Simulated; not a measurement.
Consider the energy change from cell B to cell A (H put in). Reaction: cell B + 1/2 H2 (gas) → cell A. The sign is products less reactants.

Cell A: a periodic stack of composition Nb88H, 8.36 g/cm³, two bcc Nb grains that meet at grain boundaries near z = 0 and z = 0.5, with H at the latter, unstrained in plane, with a, b and their angle held at those of Nb (bcc, Im-3m); spin state with PBE: run without spin, k-point mesh 6×4×2.
```
CELL_PARAMETERS angstrom
      6.62304     0.00000     0.00000
      0.00000    10.47191    -0.02985
      0.00000    -0.06709    23.42153
ATOMIC_POSITIONS crystal
  Nb 0.75005 0.97176 0.96466
  Nb 0.00000 0.75621 0.01509
  Nb 0.00000 0.44318 0.07225
  Nb 0.00000 0.14360 0.10759
  Nb 0.00000 0.83484 0.15573
  Nb 0.00000 0.53959 0.19895
  Nb 0.00000 0.23798 0.24410
  Nb 0.00000 0.94012 0.28860
  Nb 0.00000 0.64111 0.33467
  Nb 0.00000 0.34242 0.37810
  Nb 0.00000 0.03601 0.42351
  Nb 0.00000 0.73287 0.46421
  Nb 0.00000 0.44658 0.51571
  Nb 0.50000 0.47196 0.96468
  Nb 0.24990 0.25659 0.01518
  Nb 0.24991 0.94299 0.07211
  Nb 0.24997 0.64364 0.10780
  Nb 0.25011 0.33494 0.15576
  Nb 0.25011 0.03965 0.19873
  Nb 0.25001 0.73826 0.24426
  Nb 0.25002 0.44039 0.28876
  Nb 0.24982 0.14031 0.33407
  Nb 0.24997 0.84329 0.37807
  Nb 0.25053 0.53568 0.42302
  Nb 0.24774 0.23608 0.46352
  Nb 0.24994 0.94272 0.51583
  Nb 0.24995 0.97176 0.96466
  Nb 0.24998 0.66907 0.92279
  Nb 0.25002 0.36195 0.87831
  Nb 0.25004 0.06256 0.83469
  Nb 0.24992 0.76261 0.78876
  Nb 0.25001 0.46348 0.74450
  Nb 0.24995 0.16089 0.69901
  Nb 0.25001 0.86455 0.65549
  Nb 0.25080 0.55423 0.60879
  Nb 0.24824 0.25600 0.57188
  Nb 0.50000 0.73293 0.46401
  Nb 0.50000 0.75639 0.01507
  Nb 0.50000 0.16906 0.92296
  Nb 0.50000 0.86207 0.87821
  Nb 0.50000 0.56267 0.83482
  Nb 0.50000 0.26239 0.78912
  Nb 0.50000 0.96361 0.74410
  Nb 0.50000 0.66146 0.69894
  Nb 0.50000 0.36416 0.65609
  Nb 0.50000 0.05526 0.60833
  Nb 0.50000 0.75209 0.57168
  Nb 0.50000 0.44466 0.51567
  Nb 0.50000 0.44337 0.07215
  Nb 0.50000 0.14364 0.10754
  Nb 0.50000 0.83486 0.15570
  Nb 0.50000 0.53975 0.19886
  Nb 0.50000 0.23820 0.24389
  Nb 0.50000 0.94034 0.28877
  Nb 0.50000 0.64106 0.33450
  Nb 0.50000 0.34274 0.37765
  Nb 0.50000 0.03602 0.42323
  Nb 0.00000 0.47170 0.96473
  Nb 0.75010 0.25659 0.01518
  Nb 0.75009 0.94299 0.07211
  Nb 0.75003 0.64364 0.10780
  Nb 0.74989 0.33494 0.15576
  Nb 0.74989 0.03965 0.19873
  Nb 0.74999 0.73826 0.24426
  Nb 0.74998 0.44039 0.28876
  Nb 0.75018 0.14031 0.33407
  Nb 0.75003 0.84329 0.37807
  Nb 0.74947 0.53568 0.42302
  Nb 0.75226 0.23608 0.46352
  Nb 0.75006 0.94272 0.51583
  Nb 0.75002 0.66907 0.92279
  Nb 0.74998 0.36195 0.87831
  Nb 0.74996 0.06256 0.83469
  Nb 0.75008 0.76261 0.78876
  Nb 0.74999 0.46348 0.74450
  Nb 0.75005 0.16089 0.69901
  Nb 0.74999 0.86455 0.65549
  Nb 0.74920 0.55423 0.60879
  Nb 0.75176 0.25600 0.57188
  Nb 0.00000 0.16899 0.92291
  Nb 0.00000 0.86203 0.87820
  Nb 0.00000 0.56262 0.83472
  Nb 0.00000 0.26227 0.78896
  Nb 0.00000 0.96336 0.74424
  Nb 0.00000 0.66154 0.69872
  Nb 0.00000 0.36400 0.65588
  Nb 0.00000 0.05498 0.60809
  Nb 0.00000 0.75099 0.57145
  H  0.50000 0.05323 0.51338
```

Cell B: a periodic stack of composition Nb88, 8.36 g/cm³, the same two grains and boundaries without H, unstrained in plane, with a, b and their angle held at those of Nb (bcc, Im-3m); spin state with PBE: run without spin, k-point mesh 6×4×2.
```yaml
crystal:
  lattice:
    - [6.62304, 0.00000, 0.00000]
    - [0.00000, 10.47195, 0.00000]
    - [0.00000, 0.00000, 23.41807]
  atoms:
    - { symbol: Nb, position: [0.74999, 0.96981, 0.96448] }
    - { symbol: Nb, position: [0.99999, 0.75470, 0.01528] }
    - { symbol: Nb, position: [0.99999, 0.44317, 0.07190] }
    - { symbol: Nb, position: [0.99999, 0.14298, 0.10796] }
    - { symbol: Nb, position: [0.99999, 0.83370, 0.15560] }
    - { symbol: Nb, position: [0.99999, 0.53770, 0.19879] }
    - { symbol: Nb, position: [0.99999, 0.23594, 0.24425] }
    - { symbol: Nb, position: [0.99999, 0.93761, 0.28878] }
    - { symbol: Nb, position: [0.99999, 0.63794, 0.33463] }
    - { symbol: Nb, position: [0.99999, 0.33932, 0.37815] }
    - { symbol: Nb, position: [0.99999, 0.03245, 0.42290] }
    - { symbol: Nb, position: [0.99999, 0.73019, 0.46448] }
    - { symbol: Nb, position: [0.99999, 0.44530, 0.51528] }
    - { symbol: Nb, position: [0.49999, 0.46981, 0.96448] }
    - { symbol: Nb, position: [0.24999, 0.25470, 0.01528] }
    - { symbol: Nb, position: [0.24999, 0.94317, 0.07190] }
    - { symbol: Nb, position: [0.24999, 0.64298, 0.10796] }
    - { symbol: Nb, position: [0.24999, 0.33370, 0.15560] }
    - { symbol: Nb, position: [0.24999, 0.03770, 0.19879] }
    - { symbol: Nb, position: [0.24999, 0.73594, 0.24425] }
    - { symbol: Nb, position: [0.24999, 0.43761, 0.28878] }
    - { symbol: Nb, position: [0.24999, 0.13794, 0.33463] }
    - { symbol: Nb, position: [0.24999, 0.83932, 0.37815] }
    - { symbol: Nb, position: [0.24999, 0.53245, 0.42290] }
    - { symbol: Nb, position: [0.24999, 0.23019, 0.46448] }
    - { symbol: Nb, position: [0.24999, 0.94530, 0.51528] }
    - { symbol: Nb, position: [0.24999, 0.96981, 0.96448] }
    - { symbol: Nb, position: [0.24999, 0.66755, 0.92290] }
    - { symbol: Nb, position: [0.24999, 0.36068, 0.87815] }
    - { symbol: Nb, position: [0.24999, 0.06206, 0.83463] }
    - { symbol: Nb, position: [0.24999, 0.76239, 0.78878] }
    - { symbol: Nb, position: [0.24999, 0.46406, 0.74425] }
    - { symbol: Nb, position: [0.24999, 0.16230, 0.69879] }
    - { symbol: Nb, position: [0.24999, 0.86630, 0.65560] }
    - { symbol: Nb, position: [0.24999, 0.55702, 0.60796] }
    - { symbol: Nb, position: [0.24999, 0.25683, 0.57190] }
    - { symbol: Nb, position: [0.49999, 0.73019, 0.46448] }
    - { symbol: Nb, position: [0.49999, 0.75470, 0.01528] }
    - { symbol: Nb, position: [0.49999, 0.16755, 0.92290] }
    - { symbol: Nb, position: [0.49999, 0.86068, 0.87815] }
    - { symbol: Nb, position: [0.49999, 0.56206, 0.83463] }
    - { symbol: Nb, position: [0.49999, 0.26239, 0.78878] }
    - { symbol: Nb, position: [0.49999, 0.96406, 0.74425] }
    - { symbol: Nb, position: [0.49999, 0.66230, 0.69879] }
    - { symbol: Nb, position: [0.49999, 0.36630, 0.65560] }
    - { symbol: Nb, position: [0.49999, 0.05702, 0.60796] }
    - { symbol: Nb, position: [0.49999, 0.75683, 0.57190] }
    - { symbol: Nb, position: [0.49999, 0.44530, 0.51528] }
    - { symbol: Nb, position: [0.49999, 0.44317, 0.07190] }
    - { symbol: Nb, position: [0.49999, 0.14298, 0.10796] }
    - { symbol: Nb, position: [0.49999, 0.83370, 0.15560] }
    - { symbol: Nb, position: [0.49999, 0.53770, 0.19879] }
    - { symbol: Nb, position: [0.49999, 0.23594, 0.24425] }
    - { symbol: Nb, position: [0.49999, 0.93761, 0.28878] }
    - { symbol: Nb, position: [0.49999, 0.63794, 0.33463] }
    - { symbol: Nb, position: [0.49999, 0.33932, 0.37815] }
    - { symbol: Nb, position: [0.49999, 0.03245, 0.42290] }
    - { symbol: Nb, position: [0.99999, 0.46981, 0.96448] }
    - { symbol: Nb, position: [0.74999, 0.25470, 0.01528] }
    - { symbol: Nb, position: [0.74999, 0.94317, 0.07190] }
    - { symbol: Nb, position: [0.74999, 0.64298, 0.10796] }
    - { symbol: Nb, position: [0.74999, 0.33370, 0.15560] }
    - { symbol: Nb, position: [0.74999, 0.03770, 0.19879] }
    - { symbol: Nb, position: [0.74999, 0.73594, 0.24425] }
    - { symbol: Nb, position: [0.74999, 0.43761, 0.28878] }
    - { symbol: Nb, position: [0.74999, 0.13794, 0.33463] }
    - { symbol: Nb, position: [0.74999, 0.83932, 0.37815] }
    - { symbol: Nb, position: [0.74999, 0.53245, 0.42290] }
    - { symbol: Nb, position: [0.74999, 0.23019, 0.46448] }
    - { symbol: Nb, position: [0.74999, 0.94530, 0.51528] }
    - { symbol: Nb, position: [0.74999, 0.66755, 0.92290] }
    - { symbol: Nb, position: [0.74999, 0.36068, 0.87815] }
    - { symbol: Nb, position: [0.74999, 0.06206, 0.83463] }
    - { symbol: Nb, position: [0.74999, 0.76239, 0.78878] }
    - { symbol: Nb, position: [0.74999, 0.46406, 0.74425] }
    - { symbol: Nb, position: [0.74999, 0.16230, 0.69879] }
    - { symbol: Nb, position: [0.74999, 0.86630, 0.65560] }
    - { symbol: Nb, position: [0.74999, 0.55702, 0.60796] }
    - { symbol: Nb, position: [0.74999, 0.25683, 0.57190] }
    - { symbol: Nb, position: [0.99999, 0.16755, 0.92290] }
    - { symbol: Nb, position: [0.99999, 0.86068, 0.87815] }
    - { symbol: Nb, position: [0.99999, 0.56206, 0.83463] }
    - { symbol: Nb, position: [0.99999, 0.26239, 0.78878] }
    - { symbol: Nb, position: [0.99999, 0.96406, 0.74425] }
    - { symbol: Nb, position: [0.99999, 0.66230, 0.69879] }
    - { symbol: Nb, position: [0.99999, 0.36630, 0.65560] }
    - { symbol: Nb, position: [0.99999, 0.05702, 0.60796] }
    - { symbol: Nb, position: [0.99999, 0.75683, 0.57190] }
```

Reference: an isolated H2 molecule (singlet) in a box of 11 × 11 × 13 Å.

All numbers come from an electronic-structure code, plane waves with PAW, the program's default PAW set, cutoff 420 eV, 500 eV for r2SCAN. The structures are at rest with PBE, within the held lattices; other levels are single points on them. Neutral cells; Fermi-Dirac smearing of at most 0.10 eV in the solids, energies taken to zero width. The lattices are those relaxed with PBE or held as stated, so at other levels the solids can be strained, which adds to the spread. Larger cells are relaxed from a start prepared with the learned potential CHGNet, on a coarser mesh till forces fall under 0.03 eV/Å, which some starts already meet. A dispersion term (D3(BJ), or D4 for r2SCAN) was computed beside these levels and is taken off wherever the name lacks it. The PAW files were made for PBE and serve at the other functionals too. Space groups of crystals are read within 0.01 Å. Nuclei at rest; no vibrational terms. The structures are the rest points that the relaxations reached, not proven lowest. No correction for cell size. Cell A has symmetry Pm within 0.02 Å and got no random move, so less symmetric positions, which may lie lower, weren't tried. Cell B has symmetry Cmc2₁ within 0.02 Å and got no random move, so less symmetric positions, which may lie lower, weren't tried.

Question: Predict the value from r2SCAN.

Answer: -0.63 eV, for cell B + 1/2 H2 (gas) → cell A.

Question: What do the other levels give, and how wide is the spread?

Answer: 
| Level | value (eV) | less r2SCAN |
|---|---|---|
| PBE | -0.56 | 0.07 |

The levels shown span 0.07 eV, from r2SCAN (-0.63) to PBE (-0.56).
